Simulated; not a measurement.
The starting structures come from a database of crystals and need not be the phases stable at ambient conditions.

By PBEsol, the system below comes out a metal.

**Open channels of TiCo (Pm-3m, CsCl type, 2 atoms a cell, 13.3 Å³ an atom, -8 GPa at this level) against energy**

Level of theory: PBEsol (plane waves, PAW).

Direction: normal of (001); mesh across the current 32×32; rigid bands, no spin-orbit coupling. The ferromagnetic order is imposed.

| E − E_F (eV) | G/A (10¹⁵ S/m²) |
|---|---|
| -1.5 | 1.6 |
| -1.3 | (withheld) |
| -1.1 | (withheld) |
| -0.9 | (withheld) |
| -0.7 | 0.64 |
| -0.5 | 0.71 |
| -0.3 | 0.78 |
| -0.1 | 0.86 |
| 0.1 | (withheld) |
| 0.3 | 1.5 |
| 0.5 | 1.4 |
| 0.7 | 1.2 |
| 0.9 | 1.4 |
| 1.1 | 1.3 |
| 1.3 | 1.2 |
| 1.5 | 1.2 |

Some entries are withheld; supply them.


- -1.3, G/A (10¹⁵ S/m²): 1.0
- -1.1, G/A (10¹⁵ S/m²): 0.91
- -0.9, G/A (10¹⁵ S/m²): 0.63
- 0.1, G/A (10¹⁵ S/m²): 1.0
